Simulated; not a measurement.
Start of a relaxation of (BeTe)6/(MgSe)14 zinc blende (110) superlattice on MgSe (MgSe held in this type, which need not be the stable form):

```yaml
crystal:
  lattice:
    - [4.23930, 0.00000, 0.00000]
    - [0.00000, 5.99490, 0.00000]
    - [0.00000, 0.00000, 41.16779]
  atoms:
    - { symbol: Be, position: [0.00000, 0.00000, 0.00000] }
    - { symbol: Te, position: [0.50000, 0.25000, 0.00000] }
    - { symbol: Be, position: [0.50000, 0.50000, 0.04653] }
    - { symbol: Te, position: [0.00000, 0.75000, 0.04653] }
    - { symbol: Be, position: [0.00000, 0.00000, 0.09306] }
    - { symbol: Te, position: [0.50000, 0.25000, 0.09306] }
    - { symbol: Be, position: [0.50000, 0.50000, 0.13958] }
    - { symbol: Te, position: [0.00000, 0.75000, 0.13958] }
    - { symbol: Be, position: [0.00000, 0.00000, 0.18611] }
    - { symbol: Te, position: [0.50000, 0.25000, 0.18611] }
    - { symbol: Be, position: [0.50000, 0.50000, 0.23264] }
    - { symbol: Te, position: [0.00000, 0.75000, 0.23264] }
    - { symbol: Mg, position: [0.00000, 0.00000, 0.28165] }
    - { symbol: Se, position: [0.50000, 0.25000, 0.28165] }
    - { symbol: Mg, position: [0.50000, 0.50000, 0.33314] }
    - { symbol: Se, position: [0.00000, 0.75000, 0.33314] }
    - { symbol: Mg, position: [0.00000, 0.00000, 0.38462] }
    - { symbol: Se, position: [0.50000, 0.25000, 0.38462] }
    - { symbol: Mg, position: [0.50000, 0.50000, 0.43611] }
    - { symbol: Se, position: [0.00000, 0.75000, 0.43611] }
    - { symbol: Mg, position: [0.00000, 0.00000, 0.48760] }
    - { symbol: Se, position: [0.50000, 0.25000, 0.48760] }
    - { symbol: Mg, position: [0.50000, 0.50000, 0.53909] }
    - { symbol: Se, position: [0.00000, 0.75000, 0.53909] }
    - { symbol: Mg, position: [0.00000, 0.00000, 0.59058] }
    - { symbol: Se, position: [0.50000, 0.25000, 0.59058] }
    - { symbol: Mg, position: [0.50000, 0.50000, 0.64206] }
    - { symbol: Se, position: [0.00000, 0.75000, 0.64206] }
    - { symbol: Mg, position: [0.00000, 0.00000, 0.69355] }
    - { symbol: Se, position: [0.50000, 0.25000, 0.69355] }
    - { symbol: Mg, position: [0.50000, 0.50000, 0.74504] }
    - { symbol: Se, position: [0.00000, 0.75000, 0.74504] }
    - { symbol: Mg, position: [0.00000, 0.00000, 0.79653] }
    - { symbol: Se, position: [0.50000, 0.25000, 0.79653] }
    - { symbol: Mg, position: [0.50000, 0.50000, 0.84802] }
    - { symbol: Se, position: [0.00000, 0.75000, 0.84802] }
    - { symbol: Mg, position: [0.00000, 0.00000, 0.89950] }
    - { symbol: Se, position: [0.50000, 0.25000, 0.89950] }
    - { symbol: Mg, position: [0.50000, 0.50000, 0.95099] }
    - { symbol: Se, position: [0.00000, 0.75000, 0.95099] }
```

The numbers are results of PBE (plane waves to 420 eV, PAW), not measurements. Spin–orbit coupling is left out. Its k-point mesh 6×4×1, Fermi–Dirac width 0.01 eV.

Held fixed: cell quantities a, b, angles; free forces relaxed under 0.02 eV/Å.

Problem. What does it relax into, and how much energy is released?

Solution. The energy falls by 0.934 eV, and the end has space group Pmn2_1, which the start had and the run cannot lower.

```yaml
crystal:
  lattice:
    - [4.23930, 0.00000, 0.00000]
    - [0.00000, 5.99490, 0.00000]
    - [0.00000, 0.00000, 41.36050]
  atoms:
    - { symbol: Be, position: [0.00000, 0.96265, 0.99724] }
    - { symbol: Te, position: [0.50000, 0.19866, 0.99939] }
    - { symbol: Be, position: [0.50000, 0.45823, 0.04583] }
    - { symbol: Te, position: [0.00000, 0.70219, 0.04450] }
    - { symbol: Be, position: [0.00000, 0.95851, 0.09213] }
    - { symbol: Te, position: [0.50000, 0.20361, 0.09313] }
    - { symbol: Be, position: [0.50000, 0.45851, 0.14051] }
    - { symbol: Te, position: [0.00000, 0.70361, 0.13951] }
    - { symbol: Be, position: [0.00000, 0.95823, 0.18681] }
    - { symbol: Te, position: [0.50000, 0.20219, 0.18814] }
    - { symbol: Be, position: [0.50000, 0.46265, 0.23540] }
    - { symbol: Te, position: [0.00000, 0.69866, 0.23325] }
    - { symbol: Mg, position: [0.00000, 0.01432, 0.28357] }
    - { symbol: Se, position: [0.50000, 0.26896, 0.28200] }
    - { symbol: Mg, position: [0.50000, 0.52089, 0.33375] }
    - { symbol: Se, position: [0.00000, 0.77030, 0.33529] }
    - { symbol: Mg, position: [0.00000, 0.02072, 0.38625] }
    - { symbol: Se, position: [0.50000, 0.27082, 0.38530] }
    - { symbol: Mg, position: [0.50000, 0.51947, 0.43678] }
    - { symbol: Se, position: [0.00000, 0.76924, 0.43724] }
    - { symbol: Mg, position: [0.00000, 0.01900, 0.48842] }
    - { symbol: Se, position: [0.50000, 0.26908, 0.48808] }
    - { symbol: Mg, position: [0.50000, 0.51845, 0.53939] }
    - { symbol: Se, position: [0.00000, 0.76838, 0.53956] }
    - { symbol: Mg, position: [0.00000, 0.01825, 0.59078] }
    - { symbol: Se, position: [0.50000, 0.26826, 0.59063] }
    - { symbol: Mg, position: [0.50000, 0.51825, 0.64186] }
    - { symbol: Se, position: [0.00000, 0.76826, 0.64201] }
    - { symbol: Mg, position: [0.00000, 0.01845, 0.69325] }
    - { symbol: Se, position: [0.50000, 0.26838, 0.69308] }
    - { symbol: Mg, position: [0.50000, 0.51900, 0.74422] }
    - { symbol: Se, position: [0.00000, 0.76908, 0.74456] }
    - { symbol: Mg, position: [0.00000, 0.01947, 0.79586] }
    - { symbol: Se, position: [0.50000, 0.26924, 0.79540] }
    - { symbol: Mg, position: [0.50000, 0.52072, 0.84639] }
    - { symbol: Se, position: [0.00000, 0.77082, 0.84734] }
    - { symbol: Mg, position: [0.00000, 0.02089, 0.89889] }
    - { symbol: Se, position: [0.50000, 0.27030, 0.89735] }
    - { symbol: Mg, position: [0.50000, 0.51432, 0.94907] }
    - { symbol: Se, position: [0.00000, 0.76896, 0.95064] }
```
